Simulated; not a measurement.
## Layer couplings of MgSe

Nine computed stackings of tetrahedrally bonded layers, from zinc blende (3C, +) to wurtzite (2H, -+). Bulk MgSe normally takes the rocksalt structure, which isn't among them. The model is E = E0 − Σ J_n ⟨s_i s_(i+n)⟩ a layer, n up to 3.

Methods: PBE (plane waves to 420 eV, PAW); HSE06 (plane waves to 420 eV, PAW). Geometries and values that name no level are of the first. Scalar-relativistic, without spin–orbit coupling; PBE gaps are too small against experiment. HSE06 ran on meshes of its own (6×6×6, 6×6×2, 6×6×3, 6×6×1); its edges and gaps are taken over the mesh and over extra points off it, mostly where PBE has its edges.

| Hägg sequence | E − E(3C) (meV a layer) |
|---|---|
| + | 0.0 |
| --++ | -5.1 |
| ---+-+ | -6.8 |
| -+ | -10.4 |
| ---+--+ | -5.8 |
| -----+ | -3.3 |
| --+ | -6.8 |
| ---++ | -4.0 |
| ---+++ | -3.3 |

Question: Fit the couplings to all stackings.

Answer: J1 = -5.2, J2 = +0.1, J3 = 0.0 meV, rms error 0.1 meV a layer.
